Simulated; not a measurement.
**How the band gap of fluorite PbF₂ (high-temperature phase) moves with the method**

No measured value is used here.

```json
[
 {"level (code)": "LDA+SOC", "value (eV)": "3.89 (indirect)", "cell (Å³/atom)": "17.38"},
 {"level (code)": "PBE-D3(BJ)", "value (eV)": "[?]", "cell (Å³/atom)": "17.67"},
 {"level (code)": "r²SCAN+rVV10", "value (eV)": "4.88", "cell (Å³/atom)": "17.05"},
 {"level (code)": "Hartree–Fock", "value (eV)": "12.64", "cell (Å³/atom)": "17.38"},
 {"level (code)": "G0W0@PBE+SOC", "value (eV)": "6.39 ± 0.008", "cell (Å³/atom)": "17.47"}
]
```

### Question
Some entries are withheld; supply them.

### Answer

- PBE-D3(BJ), value (eV): 4.42

Computed values are for a static lattice. Spin–orbit coupling is included only where a level's name says +SOC; with heavier elements it mostly lowers gaps and can invert bands.  A ± on a computed value is a rough bar: the spread of its extrapolation, a floor set from checks against published values, or a statistical error. PBE-D3(BJ), r²SCAN+rVV10: the gap is read on the k mesh or supercell of the run alone and can be too large. G0W0@PBE+SOC: the spin–orbit shift is added from PBE; filled d or f shells below the valence bands can shift G0W0 gaps through exchange with them, which wasn't tested here. Values are at the measured cell; PBE-D3(BJ) at the level's own relaxed cell (where a distance lies near a switch of the dispersion term, which can move the cell); r²SCAN+rVV10 at the level's own relaxed cell. Cutoffs and k meshes differ between the levels. The program's density-functional and Hartree–Fock values are scalar-relativistic unless marked +SOC, with PAW data made under PBE.
